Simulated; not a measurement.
ZrAg (P4/nmm, No. 129) was calculated with LDA (PAW).

Numerical settings: plane-wave cutoff 520 eV, 16×16×8 k mesh (along the axes of the cell as run), Fermi–Dirac smearing 0.05 eV, no spin polarisation, scalar-relativistic PAW data made under PBE.

Cell (relaxed at this level):

```
CELL_PARAMETERS angstrom
      3.41616     0.00000     0.00000
      0.00000     3.41616     0.00000
      0.00000     0.00000     6.44815
ATOMIC_POSITIONS crystal
  Zr 0.50000 0.00000 0.14515
  Zr 0.00000 0.50000 0.85485
  Ag 0.50000 0.00000 0.61302
  Ag 0.00000 0.50000 0.38698
```

Problem. Predict the bulk modulus B0.

Solution. 
* **bulk modulus B0**: 133 GPa

The run finds no gap.

Note: the bulk modulus is −V dP/dV from two relaxed cells at ±2 % in volume; the volume lies 5 % below that of the published cell.

Static lattice: no zero-point or thermal effects.

The result took roughly 6 core-minutes.

The program is a code for electronic structure.
